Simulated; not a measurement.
Substrate model: Si(100) 2x1 dimer surface, one row of 4 dimers, 5 layers, bottom layer H-capped and fixed, every top atom capped by H; cell 7.7 x 15.3 Å; two neighbouring H replaced by SH; about 5 Å thick over the host's atoms, 24 atoms held; the lower dihydride is canted and the layers over it are shifted sideways by a few tenths of an Å, alike in all states. The numbers are results of PBE-D3(BJ) (plane waves to 420 eV, PAW), not measurements. Sampling: 2x1x1 k points. The slab states were run without spin polarisation. Results hold for this slab, coverage and mesh. All energies are electronic energies at 0 K, without vibrations. Each state was relaxed from one prepared geometry.

End state of this step: TMB exchanges a ligand with a surface S-H group and alkane forms. Atoms near the product:

```
atom     x (Å)  y (Å)   z (Å)
------  ------  -----  ------
Si(1)    1.644  4.454   7.596
Si(3)    4.032  4.422   7.588
H(30)    1.136  4.402   9.005
H(31)    4.508  4.315   9.001
S(62)    4.729  8.724   9.672
H(63)    2.853  6.592  12.226
S(64)    1.091  8.642   9.669
H(65)    2.365  8.515  10.151
B(a0)   -1.896  7.482  10.512
C(a1)   -1.666  7.804  12.034
H(a2)   -2.067  8.765  12.379
H(a3)   -2.134  7.007  12.636
H(a4)   -0.591  7.767  12.267
C(a5)   -1.302  6.190   9.871
H(a6)   -0.269  6.041  10.213
H(a7)   -1.876  5.320  10.227
H(a8)   -1.307  6.156   8.774
C(a9)    2.691  5.663  11.669
H(a10)   3.346  4.877  12.061
H(a11)   1.646  5.352  11.774
H(a12)   2.914  5.832  10.610
```

### Question
What energy does it take to move CH4 into the gas, one a cell, with the surface relaxed behind it, and what are its closest contacts before it leaves?

### Answer
0.18 eV. Its closest contacts to the rest of the cell: H(a11)...H(a6) 2.56 Å, H(a12)...H(31) 2.73 Å, H(63)...H(a3) 2.74 Å.

Here TMB is trimethylboron.
